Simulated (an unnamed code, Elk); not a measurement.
An unnamed-code input for a self-consistent single point of Ag3Pd (I4/mmm, 4 atoms in the cell) (DFT, PBEsol, plane waves, PAW files made with PBE):

Unnamed-code input:
```yaml
# Ag3Pd
crystal:
  lattice:
    - [-2.03442500, 2.03442500, 4.02045500]
    - [2.03442500, -2.03442500, 4.02045500]
    - [2.03442500, 2.03442500, -4.02045500]
  atoms:
    - { symbol: Ag, position_ang: [0.00000000, 2.03442500, 2.01022750] }
    - { symbol: Ag, position_ang: [2.03442500, 0.00000000, 2.01022750] }
    - { symbol: Ag, position_ang: [0.00000000, 0.00000000, 4.02045500] }
    - { symbol: Pd, position_ang: [0.00000000, 0.00000000, 0.00000000] }
kpoints:
  mp_grid:
    grid: [9, 9, 9]
hamiltonian:
  xc: pbesol
  pseudopotentials:
    paw: { folder: ./paw }
    kind: paw
scf:
  occupations:
    method: fermi_dirac
    width: 0.136 eV
output:
  forces: true
  eigenvalues: true
  stress: true
```

Task: Translate this input to Elk.

Result: This is the input that was run for the self-consistent energy; spellings and numerical settings could be chosen otherwise. It doesn't ask for the forces, which vanish by symmetry here, or for the stress, which took a separate run with task 440.

```
tasks
  0

xctype
  22

rgkmax
  7.0

rmtscf
  0.98

stype
  3

swidth
  0.00499791

avec
   -3.8445060711    3.8445060711    7.5975588464
    3.8445060711   -3.8445060711    7.5975588464
    3.8445060711    3.8445060711   -7.5975588464

atoms
  2   : nspecies
  'Ag.in'   : spfname
  3   : natoms; atposl, bfcmt below
  0.7500000000  0.2500000000  0.5000000000    0.0 0.0 0.0
  0.2500000000  0.7500000000  0.5000000000    0.0 0.0 0.0
  0.5000000000  0.5000000000  0.0000000000    0.0 0.0 0.0
  'Pd.in'   : spfname
  1   : natoms; atposl, bfcmt below
  0.0000000000  0.0000000000  0.0000000000    0.0 0.0 0.0

ngridk
  9 9 9
```

Basis, cutoffs, solver keys and any potentials are the target program's own. This input uses DFT, PBEsol, all-electron FP-LAPW, Elk's shipped species files, default APW+lo basis.

The starting cell comes from a database of computed structures (which also holds hypothetical and non-ambient phases and stackings), without a prior relaxation at this level.
